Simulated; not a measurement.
# CaO: response to strain

The parent structure is CaO in the rock salt structure (space group Fm-3m, No. 225; a = 4.8308 Å). Axes: x, y, z lie along the cube axes.

Strains are applied to the cell and any free atomic positions relax.

Method: DFT with PBE, PAW potentials and a 420 eV plane-wave cutoff, no spin-orbit coupling.

Notes on the quantities. energy relative to the base: free energy F.

```json
[
 {"variant": "base", "energy relative to the base": "0 meV/atom", "smallest direct gap": "4.03 eV", "band gap": "3.66 eV"},
 {"variant": "tensor shear ε_xy = +1.43 %", "energy relative to the base": "+2.7 meV/atom", "smallest direct gap": "3.96 eV", "band gap": "3.60 eV"},
 {"variant": "tensor shear ε_xy = +1.71 %", "energy relative to the base": "+3.9 meV/atom", "smallest direct gap": "3.95 eV", "band gap": "3.59 eV"},
 {"variant": "tensor shear ε_xy = +1.14 %", "energy relative to the base": "+1.7 meV/atom", "smallest direct gap": "3.98 eV", "band gap": "3.62 eV"},
 {"variant": "tensor shear ε_xy = +0.86 %", "energy relative to the base": "+1.0 meV/atom", "smallest direct gap": "3.99 eV", "band gap": "3.63 eV"},
 {"variant": "tensor shear ε_xy = +0.29 %", "energy relative to the base": "+0.1 meV/atom", "smallest direct gap": "4.02 eV", "band gap": "3.65 eV"},
 {"variant": "tensor shear ε_xy = +0.57 %", "energy relative to the base": "+0.4 meV/atom", "smallest direct gap": "4.01 eV", "band gap": "3.64 eV"},
 {"variant": "tensor shear ε_xy = +2.00 %", "energy relative to the base": "+5.3 meV/atom", "smallest direct gap": "3.93 eV", "band gap": "3.58 eV"}
]
```

Whether these cells are dynamically stable was not tested.
